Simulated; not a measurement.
Ba: energy against volume

Ba (bcc, Im-3m, 58.175 Å³/atom at rest, cube axes along x, y and z) under an equal strain ε along all three axes. PBEsol in a plane-wave DFT program (PAW, default set), 420 eV, 19×19×19 Γ-centred mesh, Fermi-Dirac smearing 0.10 eV; ions are relaxed within the symmetry of each cell.

Here V stands for volume and E for E less E0.

| volume (Å³/atom) | E less E0 (meV/atom) | pressure (GPa) |
|---|---|---|
| 54.754 | 5.84 | 0.61 |
| 55.596 | 3.18 | 0.45 |
| 56.447 | 1.34 | 0.29 |
| 57.306 | 0.28 | 0.15 |
| 58.175 | 0.00 | 0.01 |
| 59.052 | 0.47 | -0.13 |
| 59.937 | 1.68 | -0.25 |
| 60.832 | 3.60 | -0.38 |
| 61.735 | 6.21 | -0.49 |
| 63.569 | ? | ? |

Problem. Fit E against V with the third-order Birch-Murnaghan form, a cubic in V^(-2/3), and predict the withheld value at V = 63.569.

Solution. With u = V^(-2/3) - 0.0666, the rows have u = 0.0027515, 0.0020495, 0.0013578, 0.0006770, 0.0000053, -0.0006558, -0.0013065, -0.0019485, -0.0025805. Least squares gives E = 0.001 - 157.9·u + 850674·u² - 8028128·u³. Residuals (row less fit): 0.000, -0.001, 0.005, -0.001, 0.000, -0.003, 0.003, 0.002, -0.001; standard error 0.003 (degrees of freedom: 5). Its minimum lies at u = 0.0000929, so V0 = (0.0666929)^(-3/2) = 58.06. There d²E/du² = 1697000 and d³E/du³ = -4.817e7, so B0 = (4/9) × 58.06^(-7/3) × 1697000 × 0.160218 = 9.26 GPa (the last factor turns the table's units into GPa). At the withheld row, u = -0.0038178, so E = 0.001 - 157.9 × (-0.0038178) + 850674 × (-0.0038178)² - 8028128 × (-0.0038178)³ = 13.450 meV/atom. The calculation gives 13.46 meV/atom, 0.010 meV/atom above the prediction (0.1 % of the range of E in the table). The row lies outside the fitted rows, so this is an extrapolation. The fitted rows scatter only by rounding.

In a metal these values are sensitive to mesh and smearing; energies are taken to zero smearing, stresses follow the free energy. Other structures, which can take over under pressure, weren't tried. Rows are the converged runs of the series near zero and its far end; series whose fitted rows scatter by over a few per cent of the range, as at a crossing or softening among them, aren't shown in this form.
